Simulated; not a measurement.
Defect migration in zinc-blende AlSb: interstitial O, neutral cell. Method: PBE, PAW (plane waves to 420 eV).

64-site cell at the relaxed PBE lattice, one k-point at (0.250, 0.250, 0.250), smearing 0.01 eV, spin-restricted, no finite-size correction. Energies are static. Spin-orbit coupling is left out. The charge state is imposed; whether it is stable for some Fermi level was not computed. Sites that were not tried may lie lower.

Barriers: single points on a 2×2×2 k-point mesh shifted by half a step at the bands' geometries (they differ from the bands' own by up to 0.17 eV, and are uncertain by about as much).

The step: a concerted move, in which O travels most. Atoms about the jump, Cartesian Å from the middle of the jump, before and after:

```json
[
 {"atom": "O1", "x0": "0.00", "y0": "0.54", "z0": "-0.54", "x1": "0.00", "y1": "-0.54", "z1": "0.54"},
 {"atom": "Al2", "x0": "-1.36", "y0": "-0.24", "z0": "0.13", "x1": "-1.36", "y1": "0.13", "z1": "-0.24"},
 {"atom": "Sb3", "x0": "0.61", "y0": "1.83", "z0": "-1.91", "x1": "0.24", "y1": "1.64", "z1": "-1.75"},
 {"atom": "Sb4", "x0": "0.24", "y0": "-1.75", "z0": "1.64", "x1": "0.61", "y1": "-1.91", "z1": "1.83"}
]
```

Question: Where do these atoms stand at the saddle point, and how high is it?

Answer: 
```json
[
 {"atom": "O1", "x": "0.18", "y": "-0.02", "z": "-0.02"},
 {"atom": "Al2", "x": "-1.54", "y": "-0.06", "z": "-0.06"},
 {"atom": "Sb3", "x": "0.39", "y": "1.60", "z": "-1.69"},
 {"atom": "Sb4", "x": "0.39", "y": "-1.69", "z": "1.60"}
]
```
It lies 1.12 eV above the start and 1.12 eV above the end. The program found a first-order saddle point.
